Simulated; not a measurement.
WS2, stacking variants

The parent structure is WS2 (space group R3m, No. 160; a = 3.1576 Å, c = 18.1256 Å (hexagonal axes); layered, stacked along the Cartesian z axis).

Each stacking is fully relaxed; a/√3 is a third of the long diagonal of a hexagonal layer's cell, and shifts in brackets are in units of the in-plane vectors.

Levels (PAW, earlier PAW set): PBE-D3(BJ) (420 eV, no SOC); r2SCAN+rVV10 (500 eV, without spin-orbit coupling).

The base cell above is that of PBE-D3(BJ); each level relaxes its own structures.

| case | band gap, PBE-D3(BJ) | band gap, r2SCAN+rVV10 |
|---|---|---|
| one layer a cell, next layer not shifted, start P-6m2 | 1.28 eV | 1.49 eV |
| two layers a cell, second shifted by a/√3 one way, start P-6m2 | 0.90 eV | [?] |
| two layers a cell, second turned by 180° and not shifted, start P6_3/mmc | 0.96 eV | 1.22 eV |
| two layers a cell, second turned by 180° and shifted by a/√3 one way, start P6_3/mmc | 1.26 eV | 1.48 eV |
| two layers a cell, second turned by 180° and shifted by a/√3 the other way, start P6_3/mmc | 0.88 eV | [?] |

### Question
Complete the table.

### Answer

- two layers a cell, second shifted by a/√3 one way, start P-6m2, band gap, r2SCAN+rVV10: 1.16 eV
- two layers a cell, second turned by 180° and shifted by a/√3 the other way, start P6_3/mmc, band gap, r2SCAN+rVV10: 1.13 eV

PBE-D3(BJ) lies below r2SCAN+rVV10 in every row, by between 0.2 and 0.3 eV. They put the cases in the same order.

Spin-orbit coupling, missing from the scalar runs, can matter with W. Stability against distortions was not tested.
